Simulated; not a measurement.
InSb (zinc blende), crystal, 64 atoms, at several temperatures near zero pressure, 3.0 to 3.4 ps sampled at each; residual pressures blur the volumes. These are PBE (plane waves, PAW) values and carry that method's errors. The rows are independent simulations of a few picoseconds. k-points: Γ only; no spin polarisation or spin-orbit coupling. On one frame of each DFT run, denser k-meshes moved the pressure by -0.61 to -0.58 GPa and the forces by up to 0.05 eV/Å rms. Nuclei are classical. E is the internal energy, ions' kinetic energy included. Block errors of the runs reach ±2 K and ±0.01 GPa; they miss slow fluctuations and the cell's size. Runs that failed, or whose walks weren't shown free of jumps between electronic states, aren't listed. In preparation the cell's shape was held. Volumes are brought to zero pressure with the measured room-temperature bulk modulus (too stiff for the hot rows), 47.3 GPa (as listed in Cormac Toher, Corey Oses, Jose J. Plata et al., Physical Review Materials (2017), arXiv:1611.05714, Table I; row not checked at its source).

| T (K) | P (GPa) | V at zero pressure (Å³/atom) | E − E(first row) (meV/atom) | first peak of g(In-Sb) (Å) | its height |
|---|---|---|---|---|---|
| 284 | -0.11 | 37.45 | 0 | 2.90 | 13.8 |
| 395 | -0.04 | 37.52 | 29 | 2.90 | 12.2 |
| 602 | -0.05 | 37.74 | 88 | 2.90 | 9.6 |
| 684 | 0.07 | ? | ? | 2.89 | ? |

Q: Fit V, E, 1/h² linearly in T on the other rows and predict the withheld entries (an extrapolation); show the fit.

A: 
- Volume per atom (Å³), at zero pressure: a least-squares line through the 3 other rows gives V = 37.17 + 0.000931 × T, so 37.81 at T = 684. The run gave 37.86, 0.05 above the line (12 % of the span of this column). The slope means a mean volume expansion coefficient of about 2.5 × 10⁻⁵ per K. The pressure corrections span 0.14 Å³, against a rise of 0.40 Å³ over the table.
- Internal energy (meV/atom): a least-squares line through the 3 other rows gives E = -79.61 + 0.278 × T, so 110 at T = 684. The run gave 111, 1 above the line (1 % of the span of this column). The slope is a heat capacity of 3.2 k_B per atom (3 in the classical harmonic limit). It holds the electrons' thermal excitation too: their TS reaches 5.0 meV/atom, which so few k-points sample coarsely.
- Height h of the first peak: a least-squares line through the 3 other rows gives 1/h² = -4.004e-5 + 1.79e-5 × T, so 9.1 at T = 684. The run gave 9.1, 0.0 above the line (1 % of the span of this column). The peak's width squared grows about as T for classical harmonic bonds, and its height falls as one over the width; the bins of 0.04 Å flatten the sharpest peaks a little.
